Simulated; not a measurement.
# InP: response to strain

Consider InP in the zinc blende structure (space group F-43m, No. 216).

```yaml
crystal:
  lattice:
    - [0.00000, 2.95351, 2.95351]
    - [2.95351, 0.00000, 2.95351]
    - [2.95351, 2.95351, 0.00000]
  atoms:
    - { symbol: P, position: [0.75000, 0.75000, 0.75000] }
    - { symbol: In, position: [0.00000, 0.00000, 0.00000] }
```

Cartesian axes are those of the cell as printed.

Strains are applied to the cell and any free atomic positions relax; under stress the whole cell relaxes.

Levels (PAW): r2SCAN (500 eV, scalar-relativistic without spin-orbit coupling); HSE06 (420 eV, without spin-orbit coupling).

Band gaps by level, all at the geometries relaxed with r2SCAN:

| case | r2SCAN | HSE06 |
|---|---|---|
| base | 1.03 eV | 1.36 eV |
| isotropic strain +0.67 % | 0.91 eV | 1.24 eV |
| uniaxial strain ε_yy = −1.15 % | 1.06 eV | ___ |
| strain tensor (xx, yy, zz, yz, xz, xy) = (+0.67, −1.77, +0.16, −1.06, +1.58, −0.78) % | 0.94 eV | ___ |
| uniaxial stress, 1 GPa tension along x | 0.96 eV | 1.29 eV |

Problem. What belongs in the blanks?

Solution. 
- uniaxial strain ε_yy = −1.15 %, HSE06: 1.39 eV
- strain tensor (xx, yy, zz, yz, xz, xy) = (+0.67, −1.77, +0.16, −1.06, +1.58, −0.78) %, HSE06: 1.27 eV

Single points use the geometry relaxed with r2SCAN. Beyond what the load breaks, stability against distortions was not tested.
